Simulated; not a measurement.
The reference is TiN in the rock salt structure (space group Fm-3m, No. 225; a = 4.248 Å; relaxed with 0.1 eV smearing). Axes: x, y, z lie along the cube axes.

Calculations: PBE, PAW, 420 eV (no spin-orbit coupling).

It is then changed as follows: the cell is compressed by 1.19 % along z with no lateral relaxation, atoms relaxed at fixed cell.

Task: Predict the stress tensor and what it implies for the stiffness.

Result: Stress of the strained cell less that of the base (GPa, compression positive):
```
    1.5     0.0     0.0
    0.0     1.5     0.0
    0.0     0.0     7.4
```

Then −Δσ_ii/ε with ε = -0.0119 gives relaxed-ion elastic constants: C33 ≈ 620 GPa, C13 ≈ 129 GPa and C23 ≈ 129 GPa.

Whether these cells are dynamically stable was not tested. The final runs are not spin-polarised.
